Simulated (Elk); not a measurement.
# Elk run on a sheet of ZrSe2 (3 atoms in the cell): self-consistent single point

Method: Elk with PBE, all-electron FP-LAPW, Elk's shipped species files, default APW+lo basis.

Input as run:

```
tasks
  0

xctype
  20

rgkmax
  7.0

rmtscf
  0.94

stype
  0

swidth
  0.00499791

avec
    7.0614022925    0.0000003978    0.0000000000
   -3.5307014908    6.1153535728    0.0000000000
    0.0000000000    0.0000000000   32.3140710667

sppath
  'species/'

atoms
  2   : nspecies
  'Zr.in'   : spfname
  1   : natoms; atposl, bfcmt below
  0.0000000000  0.0000000000  0.5000000000    0.0 0.0 0.0
  'Se.in'   : spfname
  2   : natoms; atposl, bfcmt below
  0.3333333333  0.6666666667  0.5906400000    0.0 0.0 0.0
  0.6666666667  0.3333333333  0.4093600000    0.0 0.0 0.0

ngridk
  7 7 1
```

Output (repeated stretches shortened):

```
│ Elk code version 10.2.4 │

All units are atomic (Hartree, Bohr, etc.)

│ Ground-state run starting from atomic densities │

Lattice vectors :
   7.061402293      0.3978000000E-06   0.000000000
  -3.530701491       6.115353573       0.000000000
   0.000000000       0.000000000       32.31407107

Unit cell volume      :    1395.417663
Brillouin zone volume :   0.1777605516

Muffin-tin inner radius fraction :   0.1000000000E-01

Nuclei treated as point charges

Species :    1 (Zr)
 parameters loaded from : Zr.in
 name : zirconium
 nuclear charge    :   -40.00000000
 electronic charge :    40.00000000
 atomic mass :    166291.1791
 muffin-tin radius :    2.444000000
 number of radial points in muffin-tin :    597
 atomic positions (lattice), magnetic fields (Cartesian) :
   1 :   0.00000000  0.00000000  0.00000000    0.00000000  0.00000000  0.00000000

Species :    2 (Se)
 parameters loaded from : Se.in
 name : selenium
 nuclear charge    :   -34.00000000
 electronic charge :    34.00000000
 atomic mass :    143935.2748
 muffin-tin radius :    2.256000000
 number of radial points in muffin-tin :    497
 atomic positions (lattice), magnetic fields (Cartesian) :
   1 :   0.33333333 -0.33333333  0.09064000    0.00000000  0.00000000  0.00000000
   2 :  -0.33333333  0.33333333 -0.09064000    0.00000000  0.00000000  0.00000000

Total number of atoms per unit cell :    3

Spin treatment :
 spin-unpolarised

Number of Bravais lattice symmetries :   24
Number of crystal symmetries         :   12
Crystal has inversion symmetry
Real symmetric eigensolver will be used

k-point grid :      7     7     1
k-point offset :    0.000000000       0.000000000       0.000000000
k-point set is reduced with full crystal symmetry group
Total number of k-points :        8

Muffin-tin radius times maximum |G+k| :    7.000000000
 using average radius
Maximum |G+k| for APW functions       :    3.018976423
Maximum (1/2)|G+k|²                   :    4.557109322
Maximum |G| for potential and density :    12.00000000
 potential will be trimmed for |G| > 2 gkmax
Constant for pseudocharge density :    7
Radial integration step length :    4

G-vector grid sizes :     27    27   125
Number of G-vectors :    40905

Maximum angular momentum used for
 APW functions                      :    8
 outer part of muffin-tin           :    6
 inner part of muffin-tin           :    1

Total nuclear charge    :   -108.0000000
Total core charge       :    64.00000000
Total valence charge    :    44.00000000
Total excess charge     :    0.000000000
Total electronic charge :    108.0000000

Effective Wigner radius, rₛ :    1.455673414

Number of empty states         :   12
Total number of valence states :   34
Total number of core states    :   64

Total number of local-orbitals :   43

Exchange-correlation functional :     20     0     0
 Perdew-Burke-Ernzerhof, Phys. Rev. Lett. 77, 3865 (1996)
 gradient requirement :    1
 generalised gradient approximation (GGA)

Smearing type :    0
 Gaussian
Smearing width :   0.4997910000E-02
Effective electronic temperature (K) :    1578.215154

Mixing type :    3
 Broyden mixing, J. Phys. A: Math. Gen. 17, L317 (1984)

Kohn-Sham potential initialised from atomic data

│ Self-consistent loop started │
│ Loop number : 1 │
 total energy                :     -8468.29635304
│ Loop number : 2 │
 total energy                :     -8468.18801322
RMS change in Kohn-Sham potential (target) :   0.1443341747     (  0.1000000000E-05)
Absolute change in total energy (target)   :   0.1083398196     (  0.1000000000E-03)
│ Loop number : 3 │
 total energy                :     -8467.66873776
RMS change in Kohn-Sham potential (target) :   0.1338451125     (  0.1000000000E-05)
Absolute change in total energy (target)   :   0.5463604222     (  0.1000000000E-03)
│ Loop number : 4 │
 total energy                :     -8464.97639408
RMS change in Kohn-Sham potential (target) :   0.9032410069E-01 (  0.1000000000E-05)
Absolute change in total energy (target)   :    2.828933785     (  0.1000000000E-03)
│ Loop number : 5 │
 total energy                :     -8462.41933186
RMS change in Kohn-Sham potential (target) :   0.3537288752E-01 (  0.1000000000E-05)
Absolute change in total energy (target)   :    3.264295667     (  0.1000000000E-03)
│ Loop number : 6 │
 total energy                :     -8461.18095376
RMS change in Kohn-Sham potential (target) :   0.2343191752E-01 (  0.1000000000E-05)
Absolute change in total energy (target)   :    2.054452017     (  0.1000000000E-03)
│ Loop number : 7 │
 total energy                :     -8460.46863351
RMS change in Kohn-Sham potential (target) :   0.8850264649E-02 (  0.1000000000E-05)
Absolute change in total energy (target)   :    1.225933253     (  0.1000000000E-03)
│ Loop number : 8 │
 total energy                :     -8460.13553353
RMS change in Kohn-Sham potential (target) :   0.5234459550E-02 (  0.1000000000E-05)
Absolute change in total energy (target)   :   0.6395832878     (  0.1000000000E-03)
│ Loop number : 9 │
 total energy                :     -8460.04574213
RMS change in Kohn-Sham potential (target) :   0.8663919538E-03 (  0.1000000000E-05)
Absolute change in total energy (target)   :   0.2496872264     (  0.1000000000E-03)
│ Loop number : 10 │
 total energy                :     -8460.04329665
RMS change in Kohn-Sham potential (target) :   0.4450293504E-03 (  0.1000000000E-05)
Absolute change in total energy (target)   :   0.6486728357E-01 (  0.1000000000E-03)
│ Loop number : 11 │
 total energy                :     -8460.06079644
RMS change in Kohn-Sham potential (target) :   0.1342455205E-03 (  0.1000000000E-05)
Absolute change in total energy (target)   :   0.1282969757E-02 (  0.1000000000E-03)
│ Loop number : 12 │
 total energy                :     -8460.04917940
RMS change in Kohn-Sham potential (target) :   0.2865803499E-04 (  0.1000000000E-05)
Absolute change in total energy (target)   :   0.1129629849E-01 (  0.1000000000E-03)
│ Loop number : 13 │
 total energy                :     -8460.05067944
RMS change in Kohn-Sham potential (target) :   0.1291684209E-04 (  0.1000000000E-05)
Absolute change in total energy (target)   :   0.1324035891E-02 (  0.1000000000E-03)
│ Loop number : 14 │
 total energy                :     -8460.05069920
RMS change in Kohn-Sham potential (target) :   0.2652247414E-05 (  0.1000000000E-05)
Absolute change in total energy (target)   :   0.3112505383E-03 (  0.1000000000E-03)
│ Loop number : 15 │
 total energy                :     -8460.05086250
RMS change in Kohn-Sham potential (target) :   0.1547254001E-05 (  0.1000000000E-05)
Absolute change in total energy (target)   :   0.8548589540E-04 (  0.1000000000E-03)
│ Loop number : 16 │
 total energy                :     -8460.05075542
RMS change in Kohn-Sham potential (target) :   0.2646607593E-06 (  0.1000000000E-05)
Absolute change in total energy (target)   :   0.8570158570E-04 (  0.1000000000E-03)
Convergence targets achieved

│ Loop number : 17 │

Energies :
 Fermi                       :    -0.533152869548E-01
 sum of eigenvalues          :     -4976.99562270
 electron kinetic            :      8695.34336026
 core electron kinetic       :      8210.09403461
 Coulomb                     :     -16864.7097980
 Coulomb potential           :     -13294.0836232
 nuclear-nuclear             :      1541.68050297
 electron-nuclear            :     -23518.6969788
 Hartree                     :      5112.30667784
 Madelung                    :     -10217.6679865
 xc potential                :     -378.255359803
 exchange                    :     -285.359582093
 correlation                 :     -5.32472336372
 total energy                :     -8460.05074323

Density of states at Fermi energy :    1.419380293
 (states/Hartree/unit cell)

Estimated indirect band gap :   0.1758815176E-01
 from k-point      1 to k-point      4
Estimated direct band gap   :   0.4008203434E-01
 at k-point      1

Charges :
 core                        :    64.00000000
 valence                     :    44.00000000
 interstitial                :    6.181846036
 muffin-tins (core leakage)
  species :    1 (Zr)
   atom    1                 :    37.52592168     (  0.8612453801E-05)
  species :    2 (Se)
   atom    1                 :    32.14611614     (  0.1506761568E-03)
   atom    2                 :    32.14611614     (  0.1506761568E-03)
 total in muffin-tins        :    101.8181540
 total calculated charge     :    107.9834099
 total charge                :    108.0000000
 error                       :   0.1659011412E-01

│ Self-consistent loop stopped │
```

The run converged in 17 iterations. The count includes the last loop, which Elk runs after its targets are met.

The starting cell was generated: these elements placed on a structure prototype, without a prior relaxation; it need not be a known phase or ordering of this composition. Its lattice was rescaled in the plane by a random factor within 2.5 % of one. Values depend on the basis (sphere radii, cutoffs, local orbitals), which need not be converged.
